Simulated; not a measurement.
Base system: KMgF₃ in the cubic perovskite structure (space group Pm-3m, No. 221; a = 3.991 Å). Axes: x, y, z lie along the cube axes.

The values are results of PBEsol, no SOC, not measurements.

Perturbation: an isotropic linear strain of −1.80 %, atoms relaxed at fixed cell.

Problem. Predict the stress tensor and what it implies for the stiffness.

Solution. Stress of the strained cell less that of the base (GPa, compression positive):
```
   4.46    0.00    0.00
   0.00    4.46    0.00
   0.00    0.00    4.46
```

Then B = −ΔP/(ΔV/V₀) with ΔV/V₀ = -0.0530 gives secant stiffness values (nonlinear terms included at this strain): B ≈ 84 GPa.

As a check, the harmonic strain energy −½ V₀ Δσ:ε is 9.6 meV/atom; the computed energy rise is 9.0 meV/atom.

No phonon test of stability was made.
